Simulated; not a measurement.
# Alloy series in VN

Consider VN in the rock salt structure (space group Fm-3m, No. 225; a = 4.073 Å).

The other end (x = 1) is SbN in the rock salt structure (space group Fm-3m, No. 225; a hypothetical phase, not in the database extracts checked): 14.92 Å³/atom, gap zero; this end may not be an ambient phase.

Sb replaces a fraction x of V; each row is one arrangement (x, atoms in the cell, starting space group or random), fully relaxed.

Computed with PBEsol (plane waves to 420 eV, PAW, no spin-orbit coupling).

```csv
Sb fraction x,volume per atom (Å³/atom)
0,8.447
"0.25 (Cmmm, 8 atoms)",?
"0.5 (C2/m, 8 atoms)",11.793
"0.5 (P4/mmm, 4 atoms)",11.732
1,14.918
```

Q: Fit V(x) = (1 − x) V(0) + x V(1) − b x(1 − x) with the ends held (b = 0 is Vegard's rule) to the rows shown and predict the withheld row.

A: Least squares on the printed values gives b = -0.32 Å³/atom, against 10.065 Å³/atom from the straight line alone (largest residual 0.030 Å³/atom); this predicts 10.125 Å³/atom, and the run gives 9.908 Å³/atom, 0.217 lower.

The magnetic state is the one reached from the starting moments; the real material's order can differ, and small cells can't hold many antiferromagnetic ones. Each cell is one ordered arrangement of few atoms, which overstates ordering effects compared with a random alloy. With Sb present, leaving out spin-orbit coupling can change the band edges. Whether these cells are dynamically stable was not tested. Seeded moments were not kept for x(Sb) = 0.25, 8 atoms, Cmmm, the base and x(Sb) = 0.5, 8 atoms, C2/m. Spin-polarised in the final run: V3SbN4 and VSbN2; the other runs are not. A zero or small gap of SbN can be the functional's error rather than a property of the material.

The program is a code for electronic structure.
